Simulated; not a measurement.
## MgSe: response to strain

Start from MgSe in the rock salt structure (space group Fm-3m, No. 225; a = 5.391 Å). Axes: x, y, z lie along the cube axes.

Strains are applied to the cell and any free atomic positions relax; under biaxial strain the out-of-plane vector relaxes too.

Calculations: LDA (PAW; 420 eV plane waves; without spin-orbit coupling).

Notes on the quantities. energy relative to the base: free energy F.

| biaxial strain, plane normal [001], relaxed out of plane (%) | energy relative to the base (meV/atom) |
|---|---|
| -3 | 19.0 |
| -2.5 | 12.9 |
| -2 | 8.1 |
| -1.5 | ? |
| -1 | 1.9 |
| -0.5 | 0.5 |
| 0 | 0.0 |

### Question
Fit ΔE = Aε² + Bε³ (ε in %) to the rows shown and predict the withheld row.

### Answer
Least squares on the printed values gives A = 1.84 and B = -0.091 meV/atom (largest residual 0.0 meV/atom); this predicts 4.4 meV/atom, and the run gives 4.5 meV/atom, in agreement.

Whether these cells are dynamically stable was not tested.
